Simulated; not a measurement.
## Step by step: energy to part HC (Pnma) into free C2H2 molecules, per molecule

We look at the energy to part HC (Pnma) into free C2H2 molecules, per molecule. Reaction: 2 HC (Pnma) → C2H2 (gas).

HC (Pnma), 8 atoms in the cell; this is a structure built by hand that this text hasn't matched to a measured one. It is a packing of zigzag trans-polyacetylene chains, (CH)ₙ, with all C–C bonds along a chain equal; in real polyacetylene, shorter and longer bonds alternate. Conventional cell: a = 7.1763 Å, b = 2.4666 Å, c = 3.9394 Å, α = β = γ = 90.00°.

An isolated C2H2 molecule (singlet) in a box of 11 × 11 × 15 Å.

Method: PAW, neutral cells at 0 K with nuclei at rest, on structures from PBE+D3(BJ). The program runs with its default PAW set. Other levels take these structures. The lattices are those relaxed with PBE+D3(BJ), so at other levels the solids can be strained, which adds to the spread.

Total energies of the cells in eV, at zero smearing width. They compare only within one column; the weights balance every element.

| cell | atoms | weight | r2SCAN+D4 | RPBE |
|---|---|---|---|---|
| HC (Pnma) | 8 | −1 | -1070.55101 | -1072.80414 |
| C2H2 (gas) | 4 | +2 | -532.80987 | -534.52868 |

r2SCAN+D4: − (-1070.55101) + 2 × (-532.80987) = 4.931 eV; dividing by 2 gives 2.47 eV.

RPBE: − (-1072.80414) + 2 × (-534.52868) = 3.747 eV; dividing by 2 gives 1.87 eV.

What follows from the r2SCAN+D4 value: Per mole of the reaction as written, 2.466 eV × 96.485 = 237.9 kJ.
